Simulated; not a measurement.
Given:

```xyz
5
Lattice="4.0873 0.0000 0.0000 0.0000 5.7804 0.0000 0.0000 2.8902 2.7090" Properties=species:S:1:pos:R:3 pbc="T T T"
Pb     0.0000     0.0000     0.0000
Ti     2.0437     2.8902     0.0000
O      2.0437     4.3353     1.3545
O      0.0000     2.8902     0.0000
O      2.0437     1.4451     1.3545
```

No spin polarisation.

Method: r2SCAN, no spin-orbit coupling. Γ-centred 8×8×8 mesh, Fermi–Dirac width 0.05 eV.

Q: Predict the band gap, gap character and pressure.

A: 
* **Band gap**: 1.77 eV
* **Gap character**: indirect, S → Z
* **Pressure (mean of the normal stresses, compression positive)**: -8.11 GPa

Spin-orbit coupling, missing from the scalar runs, can matter with Pb. The cells carry an imposed strain or load. Whether these cells are dynamically stable was not tested. The final runs are not spin-polarised. The cell was made from PbTiO3 in the cubic perovskite structure (space group Pm-3m, No. 221) by this change: biaxial strain +3.87 %, plane normal [110], relaxed out of plane. Many cubic perovskites are stable only at high temperature; tilts and polar distortions were not tested. This is not the structure that PbTiO3 has at room temperature and ambient pressure.
